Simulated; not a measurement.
Unnamed-code run on PbI2K2O4C2H2 (Amm2, 13 atoms in the cell): self-consistent single point.

Method: LDA (PW92), default PAW files made with PBE (plane waves; the unnamed code).

The change in words: lattice scaled by 0.985; basis.ecutwfc: 30.9 Ry → 18.4 Ry. Reference geometry:
```
K2H2PbC2(IO2)2
1.0
    5.70550     0.00000     0.00000
    0.00000     3.33044     6.69922
    0.00000    -3.33044     6.69922
Pb I K O C H
1 2 2 4 2 2
Direct
  0.50000   0.06422   0.06422
  0.50000   0.65397   0.65397
  0.00000   0.18219   0.18219
  0.00000   0.49620   0.49620
  0.00000   0.81660   0.81660
  0.30930   0.71120   0.14760
  0.69070   0.14760   0.71120
  0.69070   0.71120   0.14760
  0.30930   0.14760   0.71120
  0.50000   0.63200   0.15360
  0.50000   0.15360   0.63200
  0.50000   0.50409   0.16328
  0.50000   0.16328   0.50409
```

Reference input (self-consistent single point, DFT, LDA (PW92), plane waves, default PAW files made with PBE): basis.ecutwfc = 30.9 Ry; kpoints.mp_grid.grid = 6 6 6; hamiltonian.xc = lda; hamiltonian.pseudopotentials = {kind: paw} (the program's default PAW files); scf.occupations.method = fermi_dirac; scf.occupations.width = 0.0073 Ry. This run's input differs from it in these lines:

Unnamed-code input:
```diff
@@ -3,5 +3,5 @@
   lattice:
-    - [5.705500, 0.000000, 0.000000]
-    - [0.000000, 3.330437, 6.699223]
-    - [0.000000, -3.330437, 6.699223]
+    - [5.619918, 0.000000, 0.000000]
+    - [0.000000, 3.280480, 6.598735]
+    - [0.000000, -3.280480, 6.598735]
   atoms:
@@ -21,3 +21,3 @@
 basis:
-  ecutwfc: 30.9 Ry
+  ecutwfc: 18.4 Ry
 kpoints:
```

Log, with long lists cut:

```
SCF iter   1: F=—  HF=-32035.533658 eV  |F-HF|=—  |Δ(HF+E_count)|=         —  Δρ=3.97e-2  dr2=1.73e0  ethr=1.77e-3  ⟨swp⟩=8.9  Hψ=15298  notcnv=0  defer=11
all-band conjugate gradients solve this SCF's bands
preconditioner: auto → Resta (q_TF=auto, 2.353 Å⁻¹)
SCF iter   2: F=—  HF=-32034.928211 eV  |F-HF|=—  |Δ(HF+E_count)|=   6.05e-1  Δρ=1.24e-2  dr2=1.61e-1  ethr=1.73e-3  ⟨swp⟩=2.4  Hψ=6251  notcnv=0  defer=246
   [... lines left out ...]
SCF iter   5: F=—  HF=-32034.881210 eV  |F-HF|=—  |Δ(HF+E_count)|=   1.76e-5  Δρ=1.21e-4  dr2=4.19e-5  ethr=9.61e-7  ⟨swp⟩=2.0  Hψ=4073  notcnv=0  defer=249
SCF iter   6: F=—  HF=-32034.881217 eV  |F-HF|=—  |Δ(HF+E_count)|=   7.05e-6  Δρ=3.19e-5  dr2=3.79e-6  ethr=4.19e-8  ⟨swp⟩=2.3  Hψ=5222  notcnv=0  defer=250
SCF iter   7: F=—  HF=-32034.881217 eV  |F-HF|=—  |Δ(HF+E_count)|=   2.22e-7  Δρ=7.85e-6  dr2=2.22e-7  ethr=3.79e-9  ⟨swp⟩=2.0  Hψ=5626  notcnv=0  defer=250
SCF iter   8: F=-32034.881217 eV  HF=-32034.881217 eV  |F-HF|=3.00e-9  |Δ(HF+E_count)|=   5.43e-8  Δρ=1.96e-6  dr2=1.36e-8  ethr=1.00e-10  ⟨swp⟩=12.8  Hψ=15782  notcnv=0
SCF 1 converged in 8 iterations: F = -32034.881217 eV  dr2 = 1.36e-8
Free energy (F): -32034.881217 eV
Internal energy: -32034.881217 eV  (E = F + TS)
E sigma→0 (E₀):  -32034.881217 eV
Entropy (-TS):   -0.000000 eV (-0.000 meV/atom)
Fermi energy:    6.123099 eV
--- Forces (eV/Å), atoms counted from 1 ---
  atom   1  Pb     0.00000000     0.00000000     0.90891049
  atom   2  I      0.00000000     0.00000000     0.13561517
  atom   3  I      0.00000000     0.00000000     0.14077355
  atom   4  K     -0.00000000     0.00000000    -0.03938425
  atom   5  K      0.00000000     0.00000000     0.07043104
  atom   6  O     -3.38272354     0.91911062     1.53600555
  atom   7  O      3.38272354    -0.91911062     1.53600555
  atom   8  O      3.38272354     0.91911062     1.53600555
   [... lines left out ...]
  atom  13  H     -0.00000000     6.04578627   -10.36392698
--- Stress (GPa, compression-positive) ---
        9.680142      -0.000000       0.000000
       -0.000000       4.052923      -0.000000
        0.000000      -0.000000      13.459924
  P = ⅓ Tr σ = 9.0643 GPa (90.643 kbar)
  The stress holds the Pulay correction. Without it, at fixed plane waves, as pw.x and ABINIT print it: P = -31.2096 GPa
```

The run converged in 8 iterations. Against the reference run the free energy goes up by 989 meV/atom, the pressure goes from 5.76 to 9.06 GPa, the largest force goes from 10.851 to 12.00 eV/Å and the gap on the mesh hardly changes (3.298 to 3.290 eV).

The starting cell comes from a database of published, mostly measured structures (it also holds non-ambient and calculated ones), without a prior relaxation at this level. Its lattice was rescaled by a random factor within 2.5 % of one. For this run, on top of that: lattice scaled by 0.985. Spin-orbit coupling is off. Forces in this geometry exceed 1 eV/Å. The unnamed code's pressure includes its estimate of the finite-basis (Pulay) stress. Without the estimate this run gives -31.21 GPa. The cutoff lies below the one recommended for these files.

Cost on one core of a shared machine: roughly 50 s.
